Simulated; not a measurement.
A bare Nb wire along [110], 31 atoms a period, off equilibrium:

```yaml
crystal:
  lattice:
    - [20.50000, 0.00000, 0.00000]
    - [0.00000, 21.00000, 0.00000]
    - [0.00000, 0.00000, 4.68105]
  atoms:
    - { symbol: Nb, position: [0.27166, 0.34238, 0.00000] }
    - { symbol: Nb, position: [0.27166, 0.42119, 0.50000] }
    - { symbol: Nb, position: [0.27166, 0.50000, 0.00000] }
    - { symbol: Nb, position: [0.27166, 0.57881, 0.50000] }
    - { symbol: Nb, position: [0.27166, 0.65762, 0.00000] }
    - { symbol: Nb, position: [0.38583, 0.26357, 0.00000] }
    - { symbol: Nb, position: [0.38583, 0.34238, 0.50000] }
    - { symbol: Nb, position: [0.38583, 0.42119, 0.00000] }
    - { symbol: Nb, position: [0.38583, 0.50000, 0.50000] }
    - { symbol: Nb, position: [0.38583, 0.57881, 0.00000] }
    - { symbol: Nb, position: [0.38583, 0.65762, 0.50000] }
    - { symbol: Nb, position: [0.38583, 0.73643, 0.00000] }
    - { symbol: Nb, position: [0.50000, 0.26357, 0.50000] }
    - { symbol: Nb, position: [0.50000, 0.34238, 0.00000] }
    - { symbol: Nb, position: [0.50000, 0.42119, 0.50000] }
    - { symbol: Nb, position: [0.50000, 0.50000, 0.00000] }
    - { symbol: Nb, position: [0.50000, 0.57881, 0.50000] }
    - { symbol: Nb, position: [0.50000, 0.65762, 0.00000] }
    - { symbol: Nb, position: [0.50000, 0.73643, 0.50000] }
    - { symbol: Nb, position: [0.61417, 0.26357, 0.00000] }
    - { symbol: Nb, position: [0.61417, 0.34238, 0.50000] }
    - { symbol: Nb, position: [0.61417, 0.42119, 0.00000] }
    - { symbol: Nb, position: [0.61417, 0.50000, 0.50000] }
    - { symbol: Nb, position: [0.61417, 0.57881, 0.00000] }
    - { symbol: Nb, position: [0.61417, 0.65762, 0.50000] }
    - { symbol: Nb, position: [0.61417, 0.73643, 0.00000] }
    - { symbol: Nb, position: [0.72834, 0.34238, 0.00000] }
    - { symbol: Nb, position: [0.72834, 0.42119, 0.50000] }
    - { symbol: Nb, position: [0.72834, 0.50000, 0.00000] }
    - { symbol: Nb, position: [0.72834, 0.57881, 0.50000] }
    - { symbol: Nb, position: [0.72834, 0.65762, 0.00000] }
```

Calculation: PBE (plane waves to 420 eV, PAW). Mesh 1×1×14. No spin polarisation, so a magnetic state wasn't tested. Isolated but for its images some 11 Å away. An idealised model, cut from the bulk lattice. Values not marked SOC lack spin–orbit coupling. Fermi–Dirac width 0.05 eV.

### Question
What forces act on the atoms (eV/Å, in the order given)?

### Answer
```json
[
 {"atom": "Nb1", "Fx": "1.789", "Fy": "0.795", "Fz": "0.000"},
 {"atom": "Nb2", "Fx": "0.625", "Fy": "-0.144", "Fz": "0.000"},
 {"atom": "Nb3", "Fx": "0.231", "Fy": "0.000", "Fz": "0.000"},
 {"atom": "Nb4", "Fx": "0.625", "Fy": "0.144", "Fz": "0.000"},
 {"atom": "Nb5", "Fx": "1.789", "Fy": "-0.795", "Fz": "0.000"},
 {"atom": "Nb6", "Fx": "0.201", "Fy": "1.884", "Fz": "0.000"},
 {"atom": "Nb7", "Fx": "-0.545", "Fy": "-0.742", "Fz": "0.000"},
 {"atom": "Nb8", "Fx": "-0.413", "Fy": "-0.713", "Fz": "0.000"},
 {"atom": "Nb9", "Fx": "-0.428", "Fy": "0.000", "Fz": "0.000"},
 {"atom": "Nb10", "Fx": "-0.413", "Fy": "0.713", "Fz": "0.000"},
 {"atom": "Nb11", "Fx": "-0.545", "Fy": "0.742", "Fz": "0.000"},
 {"atom": "Nb12", "Fx": "0.201", "Fy": "-1.884", "Fz": "0.000"},
 {"atom": "Nb13", "Fx": "0.000", "Fy": "1.282", "Fz": "0.000"},
 {"atom": "Nb14", "Fx": "0.000", "Fy": "-0.850", "Fz": "0.000"},
 {"atom": "Nb15", "Fx": "0.000", "Fy": "-0.500", "Fz": "0.000"},
 {"atom": "Nb16", "Fx": "0.000", "Fy": "0.000", "Fz": "0.000"},
 {"atom": "Nb17", "Fx": "0.000", "Fy": "0.500", "Fz": "0.000"},
 {"atom": "Nb18", "Fx": "0.000", "Fy": "0.850", "Fz": "0.000"},
 {"atom": "Nb19", "Fx": "0.000", "Fy": "-1.282", "Fz": "0.000"},
 {"atom": "Nb20", "Fx": "-0.201", "Fy": "1.884", "Fz": "0.000"},
 {"atom": "Nb21", "Fx": "0.545", "Fy": "-0.742", "Fz": "0.000"},
 {"atom": "Nb22", "Fx": "0.413", "Fy": "-0.713", "Fz": "0.000"},
 {"atom": "Nb23", "Fx": "0.428", "Fy": "0.000", "Fz": "0.000"},
 {"atom": "Nb24", "Fx": "0.413", "Fy": "0.713", "Fz": "0.000"},
 {"atom": "Nb25", "Fx": "0.545", "Fy": "0.742", "Fz": "0.000"},
 {"atom": "Nb26", "Fx": "-0.201", "Fy": "-1.884", "Fz": "0.000"},
 {"atom": "Nb27", "Fx": "-1.789", "Fy": "0.795", "Fz": "0.000"},
 {"atom": "Nb28", "Fx": "-0.625", "Fy": "-0.144", "Fz": "0.000"},
 {"atom": "Nb29", "Fx": "-0.231", "Fy": "0.000", "Fz": "0.000"},
 {"atom": "Nb30", "Fx": "-0.625", "Fy": "0.144", "Fz": "0.000"},
 {"atom": "Nb31", "Fx": "-1.789", "Fy": "-0.795", "Fz": "0.000"}
]
```
